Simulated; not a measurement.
Input and output of a self-consistent single point for CdTe (Imm2, 2 atoms in the cell) (unnamed code).

Level of theory: PBE (plane waves, PAW; the unnamed code).

The change in words: 1 x 1 x 1 supercell, one Cd atom moved by 0.02 angstrom along z. Reference geometry:
```yaml
crystal:
  lattice:
    - [0.00000, 3.24972, 3.24972]
    - [3.24972, 0.00000, 3.24972]
    - [3.24972, 3.24972, 0.00000]
  atoms:
    - { symbol: Cd, position: [0.00000, 0.00000, 0.00000] }
    - { symbol: Te, position: [0.25000, 0.25000, 0.25000] }
```

Reference input (self-consistent single point, DFT, PBE, plane waves, default PAW files): basis.ecutwfc = 420 eV; kpoints.mp_grid.grid = 7 7 7; hamiltonian.xc = pbe; hamiltonian.pseudopotentials = {kind: paw} (the program's default PAW files); scf.occupations.method = fermi_dirac; scf.occupations.width = 0.05 eV. This run's input differs from it in these lines:

```diff
@@ -7,3 +7,3 @@
   atoms:
-    - { symbol: Cd, position: [0.000000, 0.000000, 0.000000] }
+    - { symbol: Cd, position: [0.003077, 0.003077, -0.003077] }
     - { symbol: Te, position: [0.250000, 0.250000, 0.250000] }
```

Output (repeated stretches shortened):

```
SCF iter   1: F=—  HF=-15235.312294 eV  |F-HF|=—  |Δ(HF+E_count)|=         —  Δρ=1.42e-3  dr2=3.44e-3  ethr=1.77e-3  ⟨swp⟩=6.0  Hψ=6676  notcnv=0
all-band conjugate gradients solve this SCF's bands
preconditioner: auto → none
SCF iter   2: F=—  HF=-15235.311585 eV  |F-HF|=—  |Δ(HF+E_count)|=   7.10e-4  Δρ=5.39e-4  dr2=2.07e-4  ethr=9.56e-6  ⟨swp⟩=2.0  Hψ=2728  notcnv=0
SCF iter   3: F=—  HF=-15235.311636 eV  |F-HF|=—  |Δ(HF+E_count)|=   5.16e-5  Δρ=2.06e-4  dr2=3.09e-5  ethr=5.76e-7  ⟨swp⟩=3.0  Hψ=2559  notcnv=0
SCF iter   4: F=—  HF=-15235.311667 eV  |F-HF|=—  |Δ(HF+E_count)|=   3.14e-5  Δρ=7.52e-5  dr2=4.64e-6  ethr=8.59e-8  ⟨swp⟩=2.0  Hψ=1949  notcnv=0
SCF iter   5: F=—  HF=-15235.311679 eV  |F-HF|=—  |Δ(HF+E_count)|=   1.14e-5  Δρ=1.92e-5  dr2=2.12e-7  ethr=1.29e-8  ⟨swp⟩=2.0  Hψ=1985  notcnv=0
SCF iter   6: F=-15235.311680 eV  HF=-15235.311680 eV  |F-HF|=9.02e-9  |Δ(HF+E_count)|=   1.02e-6  Δρ=2.44e-6  dr2=3.24e-9  ethr=2.78e-10  ⟨swp⟩=6.8  Hψ=6187  notcnv=0
SCF 1 converged in 6 iterations: F = -15235.311680 eV  dr2 = 3.24e-9
Free energy (F): -15235.311680 eV
Internal energy: -15235.311674 eV  (E = F + TS)
E sigma→0 (E₀):  -15235.311677 eV
Entropy (-TS):   -0.000006 eV (-0.003 meV/atom)
Fermi energy:    7.747256 eV
--- Forces (eV/Å), atoms counted from 1 ---
  atom   1  Cd     0.00000000    -0.00000000    -0.09053130
  atom   2  Te    -0.00000000     0.00000000     0.09052591
--- Stress (GPa, compression-positive) ---
        2.187387       0.294009      -0.000000
        0.294009       2.187387       0.000000
        0.000000       0.000000       2.180536
  P = ⅓ Tr σ = 2.1851 GPa (21.851 kbar)
  The stress holds the Pulay correction. Without it, at fixed plane waves, as pw.x and ABINIT print it: P = 2.1485 GPa
```

The run converged in 6 iterations. Against the reference run the free energy hardly moves (within 1 meV/atom), the pressure moves little (2.18 to 2.19 GPa), the largest force goes from 0.000 to 0.091 eV/Å and the gap on the mesh goes from 0.746 to 0.731 eV.

The starting cell has typed, rounded lattice constants, without a prior relaxation at this level. Its lattice was rescaled by up to half a per cent. For this run, on top of that: 1 x 1 x 1 supercell, one Cd atom moved by 0.02 angstrom along z. Spin-orbit coupling is off. The unnamed code's pressure includes its estimate of the finite-basis (Pulay) stress.

Keys are those of the unnamed code.
